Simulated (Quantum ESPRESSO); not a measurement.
Checking a run of Quantum ESPRESSO on FeP₂ (Pnnm, 6 atoms in the cell). The aim is a self-consistent single point with DFT, LDA (PZ), plane waves, PSlibrary ultrasoft (LDA) pseudopotentials.

The input file:

```fortran
&control
   calculation = 'scf'
   prefix = 'scf'
   outdir = './tmp'
   pseudo_dir = './'
   tprnfor = .true.
   tstress = .true.
/
&system
   ibrav = 0
   nat = 6
   ntyp = 2
   ecutwfc = 28
   ecutrho = 168
   occupations = 'smearing'
   smearing = 'gaussian'
   degauss = 0.0036749
/
&electrons
   conv_thr = 1.0e-11
   mixing_beta = 0.4
/
ATOMIC_SPECIES
Fe    55.8450  Fe.pz-n-rrkjus_psl.1.0.0.UPF
P     30.9738  P.pz-n-rrkjus_psl.1.0.0.UPF
CELL_PARAMETERS angstrom
   4.9182200000     0.0000000000     0.0000000000
   0.0000000000     5.6270300000     0.0000000000
   0.0000000000     0.0000000000     2.7153700000
ATOMIC_POSITIONS crystal
Fe    0.5000000000    0.5000000000    0.5000000000
Fe    0.0000000000    0.0000000000    0.0000000000
P     0.3290000000    0.8694000000    0.5000000000
P     0.6710000000    0.1306000000    0.5000000000
P     0.8290000000    0.6306000000    0.0000000000
P     0.1710000000    0.3694000000    0.0000000000
K_POINTS automatic
6 5 11  0 0 0
```

Log, with long lists cut:

```
     file Fe.pz-n-rrkjus_psl.1.0.0.UPF: wavefunction(s)  3D renormalized
     Message from routine setup:
     using ibrav=0 with symmetry is DISCOURAGED, use correct ibrav instead
     G-vector sticks info
     --------------------
   [... lines left out ...]

     site n.     atom                  positions (alat units)
         1        Fe     tau(   1) = (   0.5000000   0.5720596   0.2760521  )
         2        Fe     tau(   2) = (   0.0000000   0.0000000   0.0000000  )
         3        P      tau(   3) = (   0.3290000   0.9946972   0.2760521  )
         4        P      tau(   4) = (   0.6710000   0.1494220   0.2760521  )
         5        P      tau(   5) = (   0.8290000   0.7214816   0.0000000  )
         6        P      tau(   6) = (   0.1710000   0.4226376   0.0000000  )

     number of k points=    72  Gaussian smearing, width (Ry)=  0.0037
                       cart. coord. in units 2pi/alat
        k(    1) = (   0.0000000   0.0000000   0.0000000), wk =   0.0060606
        k(    2) = (   0.0000000   0.0000000   0.1646593), wk =   0.0121212
        k(    3) = (   0.0000000   0.0000000   0.3293186), wk =   0.0121212
   [... 69 lines left out ...]

     Dense  grid:    18661 G-vectors     FFT dimensions: (  40,  48,  24)

     Smooth grid:    10153 G-vectors     FFT dimensions: (  32,  36,  18)

     Initial potential from superposition of free atoms

     starting charge      35.9986, renormalised to      36.0000
     Self-consistent Calculation

     iteration #  1     ecut=    28.00 Ry     beta= 0.40

     Threshold (ethr) on eigenvalues was too large:
     Diagonalizing with lowered threshold

     total energy              =    -178.62747892 Ry
     estimated scf accuracy    <       0.23733789 Ry

     iteration #  2     ecut=    28.00 Ry     beta= 0.40

     total energy              =    -178.61480190 Ry
     estimated scf accuracy    <       0.11955788 Ry

     iteration #  3     ecut=    28.00 Ry     beta= 0.40

     total energy              =    -178.62751399 Ry
     estimated scf accuracy    <       0.11959520 Ry

   [... 11 blocks of this kind left out ...]

     iteration # 15     ecut=    28.00 Ry     beta= 0.40

     total energy              =    -178.63946538 Ry
     estimated scf accuracy    <          9.5E-11 Ry

     iteration # 16     ecut=    28.00 Ry     beta= 0.40
     End of self-consistent calculation

     the Fermi energy is    11.7897 ev

!    total energy              =    -178.63946538 Ry
     estimated scf accuracy    <          3.1E-12 Ry
     smearing contrib. (-TS)   =      -0.00000000 Ry
     internal energy E=F+TS    =    -178.63946538 Ry

     convergence has been achieved in  16 iterations

     Forces acting on atoms (cartesian axes, Ry/au):

     atom    1 type  1   force =     0.00000000    0.00000000    0.00000000
     atom    2 type  1   force =     0.00000000    0.00000000    0.00000000
     atom    3 type  2   force =    -0.00659826   -0.01053705    0.00000000
     atom    4 type  2   force =     0.00659826    0.01053705    0.00000000
   [... lines left out ...]

     Total force =     0.024865     Total SCF correction =     0.000001

          total   stress  (Ry/bohr**3)                   (kbar)     P=     -141.51
  -0.00087595   0.00000000   0.00000000         -128.86        0.00        0.00
   0.00000000  -0.00107701   0.00000000            0.00     -158.43        0.00
   0.00000000   0.00000000  -0.00093301            0.00        0.00     -137.25

   JOB DONE.
```

**Question.** Can these results be used? Check the input.

**Answer.** The run is not sound. The fault is an energy in the wrong unit. A bare number is read in the key's own unit, and eV, Ry (13.6 eV) and Ha (27.2 eV) lie far apart, so the setting ends up far from the one that was meant. To fix it, convert the value to the unit that the key expects. The run converged in 16 iterations without an error; against the sound input the free energy rises by 76.5 meV/atom, the pressure goes from -6.62 to -14.15 GPa, the largest force goes from 0.305 to 0.320 eV/Å and the gap on the mesh hardly changes (0.389 to 0.395 eV). The full log also holds: “c_bands:  2 eigenvalues not converged”.

An input that runs soundly differs in these lines (not the only fix; some lines may just follow from the change or write a value another way):
```diff
-   ecutwfc = 28
-   ecutrho = 168
+   ecutwfc = 55
+   ecutrho = 330
```

With that input, the run converged in 22 iterations: free energy E − TS -2430.9728 eV; top of the valence band (on the code's own zero) 11.60 eV; gap on the k-point mesh 0.39 eV; pressure -6.62 GPa; largest force (vector length) 0.305 eV/Å (DFT, LDA (PZ), plane waves, PSlibrary ultrasoft (LDA) pseudopotentials).

On the sound input: the starting cell comes from a database of computed structures (which also holds hypothetical and non-ambient phases and stackings), without a prior relaxation at this level. With a pressure of about -7 GPa the cell is away from its equilibrium volume at this level.
